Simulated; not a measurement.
The slab is alpha-Al2O3(0001), fully hydroxylated, (sqrt3 x sqrt3)R30 cell, 3 oxygen layers, lowest OH layer fixed; cell 8.3 x 8.3 Å at 120°; about 4 Å thick over the host's atoms, 18 atoms held. These are PBE-D3(BJ) (plane waves to 420 eV, PAW) values and carry that method's errors. k mesh 1 x 1 x 1. The slab states were run without spin polarisation. No spin-orbit coupling. Results hold for this slab, coverage and mesh. Energies are static: no zero-point or thermal part. Each state was relaxed from one prepared geometry.

One SnMe4 a cell is brought to alpha-Al2O3(0001). Relaxed result near the molecule:

| atom | x (Å) | y (Å) | z (Å) |
|---|---|---|---|
| O(0) | -6.386 | 5.411 | 6.194 |
| O(1) | -1.693 | 2.818 | 6.199 |
| O(2) | -4.094 | 6.959 | 6.196 |
| O(3) | -3.912 | 4.166 | 6.164 |
| O(6) | -1.594 | 5.386 | 6.223 |
| O(7) | -4.014 | 9.564 | 6.194 |
| O(8) | -6.519 | 2.795 | 6.239 |
| H(48) | -6.232 | 4.994 | 7.052 |
| H(49) | -0.716 | 2.780 | 6.204 |
| H(50) | -3.120 | 6.981 | 6.260 |
| H(51) | -3.564 | 4.387 | 7.037 |
| H(52) | -5.887 | 8.535 | 7.021 |
| H(53) | -8.509 | 4.570 | 7.079 |
| H(54) | -1.451 | 4.793 | 6.977 |
| H(55) | -4.466 | 2.148 | 6.235 |
| H(56) | -7.088 | 2.869 | 7.018 |
| Sn(a0) | -4.034 | 5.420 | 10.168 |
| C(a1) | -5.768 | 4.364 | 9.371 |
| H(a2) | -5.480 | 3.768 | 8.496 |
| H(a3) | -6.174 | 3.686 | 10.131 |
| H(a4) | -6.548 | 5.089 | 9.102 |
| C(a5) | -4.060 | 7.499 | 9.566 |
| H(a6) | -4.953 | 7.989 | 9.971 |
| H(a7) | -3.174 | 8.012 | 9.959 |
| H(a8) | -4.065 | 7.566 | 8.471 |
| C(a9) | -2.208 | 4.427 | 9.510 |
| H(a10) | -1.494 | 5.171 | 9.140 |
| H(a11) | -1.754 | 3.911 | 10.365 |
| H(a12) | -2.394 | 3.680 | 8.727 |
| C(a13) | -4.110 | 5.282 | 12.333 |
| H(a14) | -3.244 | 5.791 | 12.774 |
| H(a15) | -5.025 | 5.755 | 12.709 |
| H(a16) | -4.100 | 4.230 | 12.646 |

Task: What is the adsorption energy against the free SnMe4 and the slab before, and how much of it is dispersion?

Result: -0.55 eV (negative: bound); the D3 term gives -0.57 eV of it. Its closest contacts to the rest of the cell: H(a2)...H(48) 2.04 Å, H(a4)...H(48) 2.08 Å, H(a12)...H(51) 2.17 Å.

Here SnMe4 is tetramethyltin.
